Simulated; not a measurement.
Step 1 of the relaxation of H interstitial in diamond, charge +1: positions (Å) and forces (eV/Å). All values below come from PBE, PAW (plane waves to 420 eV). Γ-point k-points, no spin polarisation. The relaxation began from host sites, with small random moves. Other starts of this defect can end lower.

```
217
Lattice="10.7146 0.0000 0.0000 0.0000 10.7146 0.0000 0.0000 0.0000 10.7146" Properties=species:S:1:pos:R:3:forces:R:3 pbc="T T T"
C      0.0272    -0.0530     0.0071   -1.5645    3.1633   -0.5635
C     -0.0308     1.8192     1.7466    2.6294   -0.2372    1.4736
C      0.9216     0.8910     0.8402    0.4481    0.6035    1.5295
C      0.9207     2.7084     2.7227    0.2127   -1.8269   -3.0347
C      1.8456    -0.0020     1.7819   -1.4744    0.8475   -0.3073
C      1.8345     1.8106    -0.0246   -1.0442   -0.3807   -0.1556
C      2.6749     0.9421     2.7128    0.2297   -3.2792   -0.6602
C      2.7230     2.7081     0.8652   -1.3475   -1.4128    1.3127
C     -0.0433     0.0103     3.6118    2.5479   -0.7870   -0.0427
C     -0.0512     1.8082     5.3792    2.9056   -0.3585   -0.6975
C      0.9028     0.9499     4.4484   -1.7212   -3.2149    1.9674
C      0.8976     2.6829     6.2439   -0.4971   -0.1167    0.6138
C      1.7444    -0.0202     5.3958    1.9877    1.2460   -1.9458
C      1.7802     1.7261     3.5679    0.0621    3.7069    0.5141
C      2.6811     0.8879     6.2431   -0.3778   -0.1876    0.4553
C      2.6722     2.6725     4.4632    0.3474   -0.1414    0.0745
C     -0.0081     0.0023     7.1462    0.2946   -0.5643   -0.2308
C     -0.0028     1.7401     8.8901    0.9886    2.4178    1.4597
C      0.8917     0.8945     8.0272    0.4169   -0.3878   -0.2412
C      0.9526     2.6837     9.8195   -2.0765    0.1618   -0.5917
C      1.8233     0.0410     8.9515   -2.9049   -2.2466   -2.0358
C      1.7927     1.7900     7.1392   -0.3009   -0.0968   -0.0943
C      2.6479     0.8874     9.7706    2.6256    1.2427    2.8545
C      2.6697     2.6785     8.0365    0.5351    0.2177   -0.0492
C      0.0285     3.6145    -0.0307   -0.0381   -1.7837    0.6974
C      0.0058     5.3641     1.7851   -0.0928   -0.2707    0.1611
C      0.8949     4.4592     0.8999    0.4107    0.9069   -0.5004
C      0.9009     6.2469     2.6764   -0.9107    0.0093    1.3050
C      1.8298     3.5899     1.7494   -1.2857   -0.4554    1.5103
C      1.7783     5.3623     0.0000    0.3296    0.2268    0.0986
C      2.6866     4.4614     2.6816    0.0105    0.4147   -0.4242
C      2.6822     6.2585     0.8922   -0.3285   -0.6338    0.3346
C      0.0365     3.5241     3.5747   -0.8948    2.6153    0.3547
C     -0.0054     5.3598     5.3505    0.1438   -0.2716    0.3170
C      0.8872     4.4663     4.4711    0.4455   -0.2559   -0.1165
C      0.8909     6.2477     6.2418    0.2364    0.1056    0.3755
C      1.7831     3.5699     5.3658    0.0138   -0.0105   -0.4687
C      1.7833     5.3513     3.5778    0.0030   -0.0461   -0.0651
C      2.6765     4.4562     6.2472    0.1314    0.3300    0.3200
C      2.6800     6.2461     4.4723   -0.2466    0.2649   -0.5317
C     -0.0042     3.5656     7.1378    0.3672    0.2928    0.4050
C      0.0013     5.3580     8.9378   -0.1556    0.0884   -0.5570
C      0.8844     4.4623     8.0379    0.1094    0.0636    0.0502
C      0.8876     6.2473     9.8151   -0.2585    0.5199    0.4026
C      1.7773     3.5727     8.9316    0.9461    0.1969   -0.4897
C      1.7834     5.3598     7.1514   -0.0839   -0.2187   -0.4775
C      2.6849     4.4706     9.8236   -0.3212    0.0240   -0.1398
C      2.6776     6.2537     8.0278    0.0086   -0.1052    0.5473
C     -0.0558     7.1641     0.0068    2.4895   -0.8559   -0.5526
C     -0.0043     8.9477     1.8426    0.6100   -1.6174   -2.2270
C      0.9481     8.0141     0.9014   -2.4184    1.2774    0.4076
C      0.9076     9.7998     2.6248    0.8100    1.4474    2.8759
C      1.7830     7.1158     1.8391    1.1446    1.0427   -2.0165
C      1.8065     8.9800     0.0235   -1.3908   -2.4560   -1.3353
C      2.7367     8.0207     2.6794   -2.2567    0.2404    0.2518
C      2.6584     9.8478     0.8428    1.6305   -1.0979    3.1438
C     -0.0346     7.1502     3.6201    1.8631    0.4204   -1.2262
C     -0.0140     8.9552     5.3052    0.6525   -1.2690    3.4680
C      0.8843     8.0543     4.5209    0.6763   -0.3102   -3.0094
C      0.8856     9.8166     6.2490   -0.6210    0.1842    0.1050
C      1.7924     7.1456     5.3517   -0.3531    0.0750    0.8080
C      1.8150     8.9623     3.5312    0.0372   -1.7251    1.3947
C      2.6729     8.0315     6.2554    0.2765    0.0146   -0.1131
C      2.7324     9.8109     4.4400   -2.9320    0.0780    1.6967
C      0.0061     7.1486     7.1394   -0.1594   -0.0993    0.1050
C      0.0093     8.9254     8.9881   -1.2520   -0.1383   -2.4986
C      0.8863     8.0413     8.0390    0.3678   -0.0690    0.5836
C      0.8386     9.8323     9.8452    3.0623   -0.9920   -0.4598
C      1.7901     7.1507     8.9310   -0.4745   -0.2198   -0.1282
C      1.7778     8.9247     7.1438   -0.0580    0.2138    0.1140
C      2.6723     8.0385     9.8159    0.3546    0.5610    0.3939
C      2.6863     9.8203     8.0315   -0.3510    0.2907    0.2875
C      3.5387    -0.0050     0.0499    1.6237    0.7265   -3.1264
C      3.5316     1.7807     1.8303    2.3126    1.1507   -1.7418
C      4.4558     0.8951     0.8920   -0.4551   -0.1585    0.9097
C      4.4700     2.6799     2.6717   -0.2712   -0.0336    0.5551
C      5.3604     0.0085     1.7855   -0.4395   -0.3577    0.1501
C      5.3510     1.7884     0.0059   -0.0520   -0.0253   -0.2225
C      6.2548     0.8991     2.6741    0.0164   -0.2947   -0.7792
C      6.2492     2.6853     0.8988   -0.1083   -0.0122   -0.6276
C      3.5667    -0.0208     3.6276    1.1083    1.5621   -2.5647
C      3.5699     1.7770     5.3561    0.0327    0.2695   -0.2332
C      4.4693     0.8876     4.4591    0.0000    0.0896    0.5124
C      4.4620     2.6785     6.2416   -0.0697   -0.1703    0.5084
C      5.3500    -0.0006     5.3522    0.6044    0.0852   -0.0168
C      5.3656     1.7863     3.5680   -0.0775   -0.1484   -0.0544
C      6.2429     0.8916     6.2451    0.3122   -0.1226    0.1422
C      6.2538     2.6712     4.4609   -0.1454    0.4454    0.2594
C      3.5757    -0.0026     7.1356   -0.0707    0.0692    0.2072
C      3.5804     1.7863     8.9306   -0.5004   -0.0261   -0.3902
C      4.4593     0.9000     8.0381    0.2735   -0.2328   -0.1690
C      4.4623     2.6766     9.8303    0.2962    0.0565   -0.5141
C      5.3509     0.0062     8.9300    0.2437   -0.2564    0.1541
C      5.3501     1.7853     7.1484    0.2955    0.0960   -0.4417
C      6.2553     0.8859     9.8193   -0.4542    0.1616    0.7551
C      6.2535     2.6773     8.0277   -0.2113    0.1206    0.3727
C      3.5785     3.5681    -0.0046    0.6792    0.6126   -0.2458
C      3.5629     5.3570     1.7832    0.5631    0.0233    0.0565
C      4.4679     4.4561     0.8932   -0.1062    0.5542   -0.1095
C      4.4571     6.2500     2.6735    0.3345    0.0546    0.1800
C      5.3575     3.5796     1.7899    0.0507   -0.3936   -0.3010
C      5.3518     5.3641    -0.0023    0.1919   -0.3728    0.0956
C      6.2493     4.4634     2.6698    0.1176    0.2256    0.5524
C      6.2416     6.2521     0.8948    0.3694   -0.1249   -0.2060
C      3.5742     3.5718     3.5630    0.0235   -0.1814    0.3501
C      3.5703     5.3596     5.3487    0.0708   -0.3080    0.4986
C      4.4685     4.4659     4.4566   -0.1214   -0.0494    0.2709
C      4.4602     6.2466     6.2573    0.2486   -0.0977   -0.2961
C      5.3592     3.5633     5.3603   -0.1684    0.1961   -0.3715
C      5.3576     5.3657     3.5749    0.0075   -0.3339   -0.3920
C      6.2455     4.4601     6.2439    0.1220    0.0803    0.3794
C      6.2572     6.2507     4.4588   -0.3553   -0.1979    0.2917
C      3.5708     3.5703     7.1520   -0.1303   -0.0715   -0.5449
C      3.5699     5.3654     8.9324    0.0554   -0.2207   -0.2375
C      4.4617     4.4572     8.0313    0.1174    0.3997    0.4058
C      4.4606     6.2583     9.8215    0.1958   -0.1520   -0.0539
C      5.3600     3.5776     8.9228   -0.1369   -0.4608    0.1782
C      5.3580     5.3512     7.1497   -0.0845    0.1691   -0.3079
C      6.2499     4.4556     9.8198    0.1173    0.5575   -0.0477
C      6.2571     6.2558     8.0373   -0.3818   -0.1699   -0.0054
C      3.5781     7.1455     0.0057   -0.5859    0.2145   -0.2485
C      3.6094     8.8860     1.8040   -1.0346    1.6559   -1.2561
C      4.4598     8.0358     0.8852    0.8719   -0.1572    0.1559
C      4.4571     9.8231     2.6736    0.5371   -0.2167    0.5182
C      5.3631     7.1475     1.7805   -0.2486   -0.2056    0.1071
C      5.3548     8.9256    -0.0080    0.1423    0.1525    0.0261
C      6.2479     8.0292     2.6842    0.0627    0.8213   -0.2987
C      6.2579     9.8176     0.8949   -0.8697    0.3278   -0.0723
C      3.5655     7.1428     3.5782    0.8231   -0.4030    0.2199
C      3.5759     8.9213     5.3593    0.0931   -0.2562   -0.0142
C      4.4672     8.0295     4.4701    0.1149   -0.1137    0.1138
C      4.4666     9.8132     6.2486   -0.0071    0.3207   -0.1225
C      5.3617     7.1353     5.3567   -0.0892    0.0736    0.1209
C      5.3567     8.9219     3.5772    0.1316    0.2747   -0.2450
C      6.2540     8.0294     6.2454   -0.1905    0.1783    0.2075
C      6.2546     9.8265     4.4582    0.1481   -0.2980   -0.0722
C      3.5706     7.1348     7.1464   -0.0004    0.3124   -0.2252
C      3.5634     8.9302     8.9254    0.4005   -0.1962   -0.1033
C      4.4612     8.0351     8.0276    0.0993    0.0818    0.2069
C      4.4657     9.8148     9.8162   -0.4789    0.3793    0.5623
C      5.3602     7.1513     8.9265   -0.1655   -0.2590   -0.0803
C      5.3547     8.9321     7.1351    0.2545   -0.2502    0.2900
C      6.2461     8.0332     9.8143    0.2574    0.2813    0.2797
C      6.2559     9.8253     8.0420   -0.3965   -0.0640   -0.4864
C      7.1527    -0.0212     0.0553   -1.0884    0.1472   -3.5471
C      7.1383     1.7780     1.7265    0.4515    0.0955    1.8936
C      8.0100     0.8868     0.8391    2.5378    0.9515    1.4465
C      8.0570     2.6225     2.6757   -0.3299    1.8923   -0.4300
C      8.9712     0.0253     1.7516   -3.6368    0.2851    1.8109
C      8.9784     1.7958    -0.0324   -2.0594    0.6114    0.6580
C      9.8604     0.8653     2.7154   -2.3055    1.8149   -1.4020
C      9.8529     2.6944     0.8441   -0.8969    0.4005    1.2705
C      7.1821    -0.0094     3.5269   -2.3504    1.6153    1.8647
C      7.1510     1.7876     5.3612   -0.7492    0.2097   -0.6265
C      8.0337     0.9276     4.4156   -0.5519   -2.0703    2.6224
C      8.0308     2.6860     6.2502    0.4772   -0.3873   -0.1874
C      8.9013     0.0533     5.3594    0.5747   -2.4079   -0.2451
C      8.8965     1.7507     3.6079    2.3502    2.1210   -2.0152
C      9.8177     0.8945     6.2423   -0.4956    0.3342    0.5038
C      9.8806     2.6892     4.4702   -3.1444   -0.6991    0.0655
C      7.1442    -0.0051     7.1358   -0.0009    0.0143    0.4147
C      7.1352     1.7835     8.9325    0.3760   -0.0826   -0.3184
C      8.0431     0.8962     8.0315   -0.2689    0.0436    0.3797
C      8.0336     2.6703     9.8195    0.3777    0.3951   -0.2708
C      8.9288     0.0327     8.9792   -0.2903   -1.1104   -1.9863
C      8.9239     1.7823     7.1365    0.0845    0.4695    0.4087
C      9.8466     0.9461     9.8342   -0.2776   -2.7947   -0.6207
C      9.8273     2.6826     8.0419   -0.3962   -0.4446   -0.5074
C      7.1488     3.5646    -0.0010   -0.0151    0.1701    0.2123
C      7.1439     5.3583     1.7947    0.1600    0.1269   -0.6891
C      8.0447     4.4654     0.8947   -0.0184   -0.2093    0.4393
C      8.0401     6.2570     2.6744    0.3639   -0.0212    0.3548
C      8.9803     3.5804     1.8153   -1.7797   -1.0542   -1.6259
C      8.9314     5.3558     0.0085   -0.2125    0.3314   -0.2470
C      9.8131     4.4622     2.6790    1.2863    0.0696    0.5832
C      9.8234     6.2572     0.8875    0.0714    0.0916    0.4776
C      7.1371     3.5778     3.5690    0.4984   -0.8456   -0.1312
C      7.1372     5.3536     5.3630    0.2638    0.0880   -0.2358
C      8.0433     4.4641     4.4697   -0.3860   -0.0669   -0.3001
C      8.0307     6.2467     6.2565    0.2559    0.1988   -0.2022
C      8.9288     3.5670     5.3496    0.4687    0.4079    0.1074
C      8.9199     5.3564     3.5711    0.3676    0.0504    0.1964
C      9.8244     4.4564     6.2534   -0.2794    0.2935   -0.3042
C      9.8271     6.2551     4.4698   -0.8588   -0.4452    0.1094
C      7.1495     3.5778     7.1444   -0.2817   -0.1387   -0.1238
C      7.1445     5.3643     8.9233   -0.0644   -0.1494    0.3400
C      8.0354     4.4726     8.0398    0.1894   -0.1840   -0.2181
C      8.0340     6.2572     9.8164    0.0980   -0.2213    0.2616
C      8.9218     3.5735     8.9342    0.2939    0.0256   -0.1197
C      8.9331     5.3542     7.1358   -0.0747    0.0905    0.4474
C      9.8241     4.4724     9.8252   -0.0474    0.0958   -0.2844
C      9.8292     6.2460     8.0388   -0.1040    0.2752   -0.2770
C      7.1445     7.1514    -0.0031   -0.2974   -0.3961    0.3742
C      7.1537     8.9782     1.7533   -1.0354   -1.9746    2.0027
C      8.0007     8.0195     0.9385    2.1953    1.3404   -1.4547
C      7.9962     9.8667     2.6765    2.9737   -2.0201   -1.6350
C      8.9830     7.1689     1.7870   -2.2704   -0.7584    0.6314
C      8.9537     8.9447     0.0523   -2.8592   -1.2257   -2.3235
C      9.8304     8.0857     2.7112    0.1897   -2.1461   -0.9643
C      9.7756     9.8479     0.9210    2.2602   -1.8555   -1.1653
C      7.1346     7.1413     3.5738    0.6279    0.0619   -0.2110
C      7.1366     8.9228     5.3585    0.5998    0.3293   -0.4348
C      8.0429     8.0320     4.4603   -0.4373   -0.1243   -0.3613
C      8.0378     9.8186     6.2420   -0.4622    0.5441    0.2403
C      8.9378     7.1445     5.3572   -0.4530   -0.1780    0.1826
C      8.9248     8.9069     3.5159   -1.2703    1.7913    2.8941
C      9.8297     8.0341     6.2464   -0.2664    0.1937   -0.1282
C      9.8015     9.7811     4.5036   -0.7762    2.5159   -2.4591
C      7.1420     7.1483     7.1504    0.1597   -0.1436   -0.2554
C      7.1495     8.9340     8.9327   -0.6641   -0.5327   -0.6705
C      8.0441     8.0397     8.0348   -0.4025   -0.1084   -0.2118
C      7.9878     9.8103     9.7879    2.4204    1.1267    2.8985
C      8.9276     7.1469     8.9208   -0.5319   -0.2679   -0.0258
C      8.9299     8.9213     7.1384    0.2866    0.4286    0.0435
C      9.7635     8.0269     9.8105    2.2220    1.0508    1.7222
C      9.8230     9.8132     8.0336   -0.0579    0.6535    1.0940
H     -0.0309     0.0462     1.7631    0.1832    0.5530    0.1129
```

The cell's energy here lies 6.71 eV above the relaxed end, reached after 12 steps.
